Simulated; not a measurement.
**A computed series for KNbO3: response to strain**

Base system: KNbO3 in the cubic perovskite structure (space group Pm-3m, No. 221).

```yaml
crystal:
  lattice:
    - [3.98649, 0.00000, 0.00000]
    - [0.00000, 3.98649, 0.00000]
    - [0.00000, 0.00000, 3.98649]
  atoms:
    - { symbol: K, position: [0.00000, 0.00000, 0.00000] }
    - { symbol: Nb, position: [0.50000, 0.50000, 0.50000] }
    - { symbol: O, position: [0.00000, 0.50000, 0.50000] }
    - { symbol: O, position: [0.50000, 0.50000, 0.00000] }
    - { symbol: O, position: [0.50000, 0.00000, 0.50000] }
```

Cartesian axes are those of the cell as printed.

Strains are applied to the cell and any free atomic positions relax.

All numbers come from PBEsol (plane waves to 420 eV, PAW, spin-orbit coupling left out).

Candidates:
(a) tensor shear ε_xy = +0.79 %
(b) strain tensor (xx, yy, zz, yz, xz, xy) = (+1.05, +0.67, +1.01, +0.12, +0.28, −0.67) %
(c) isotropic strain +1.92 %

Notes on the quantities. energy relative to the base: free energy F.

Question: Order them by energy relative to the base, lowest first.

Answer: (a) tensor shear ε_xy = +0.79 % (+1.0 meV/atom), (b) strain tensor (xx, yy, zz, yz, xz, xy) = (+1.05, +0.67, +1.01, +0.12, +0.28, −0.67) % (+6.3 meV/atom), (c) isotropic strain +1.92 % (+23 meV/atom)

No phonon test of stability was made. Many cubic perovskites are stable only at high temperature; tilts and polar distortions were not tested. This is not the structure that KNbO3 has at room temperature and ambient pressure.

The program is a quantum-chemistry and plane-wave code.
